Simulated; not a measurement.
Start from HfC in the rock salt structure (space group Fm-3m, No. 225; a = 4.651 Å; relaxed with 0.1 eV smearing). Axes: x, y, z lie along the cube axes.

All numbers come from PBE/PAW, spin-orbit coupling left out.

It is then changed as follows: a pure shear with ε_xy = ε_yx = 0.0171, atoms relaxed at fixed cell.

**Question.** Predict the stress tensor and what it implies for the stiffness.

**Answer.** Stress of the strained cell less that of the base (GPa, compression positive):
```
    0.1    -5.9     0.0
   -5.9     0.1     0.0
    0.0     0.0     0.0
```

Then −Δσ/γ with γ = 2ε = 0.0342 gives secant stiffness values (nonlinear terms included at this strain): C66 ≈ 171 GPa.

As a check, the harmonic strain energy −½ V₀ Δσ:ε is 7.9 meV/atom; the computed energy rise is 7.9 meV/atom.

Whether these cells are dynamically stable was not tested. All final runs are without spin polarisation.
